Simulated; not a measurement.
**KTaO3: biaxial strain −1.77 %, plane normal [111], relaxed out of plane**

The parent structure is KTaO3 in the cubic perovskite structure (space group Pm-3m, No. 221; a = 3.9853 Å). Axes: x, y, z lie along the cube axes.

It is then changed as follows: compressive biaxial strain of 1.77 % in the plane normal to [111], as in epitaxy on a mismatched substrate; the out-of-plane cell vector and the atoms relax.

Level of theory: PBEsol, spin-orbit coupling left out. Γ-centred 8×8×8 mesh, Fermi–Dirac width 0.05 eV.

The volume per atom decreases by 0.26 Å³ (12.66 Å³ → 12.40 Å³) and the space group becomes R-3m (No. 166) (base: Pm-3m (No. 221)). The shortest interatomic distance decreases by 0.0134 Å (1.993 Å → 1.979 Å) and the energy rises by 9.2 meV/atom. The band gap drops by 0.012 eV to 2.12 eV and the gap character amounts to indirect, T → Γ. The out-of-plane strain is +1.49 % and the ratio −ε⊥/ε∥ is 0.84. The mean in-plane stress (compression positive) is +6.6 GPa.

Final structure (turned so that z lies along the plane normal):

```xyz
5
Lattice="5.5363 0.0000 0.0000 2.7682 4.7946 0.0000 2.7682 -1.5982 2.3353" Properties=species:S:1:pos:R:3 pbc="T T T"
K      0.0000     0.0000     0.0000
Ta     2.7682     1.5982     1.1676
O      1.3841     2.3973     0.0000
O      4.1522     2.3973     0.0000
O      2.7682     0.0000     0.0000
```

With Ta present, leaving out spin-orbit coupling can change the band edges. No phonon test of stability was made. Labels are those of the standard path for the cell's own space group.
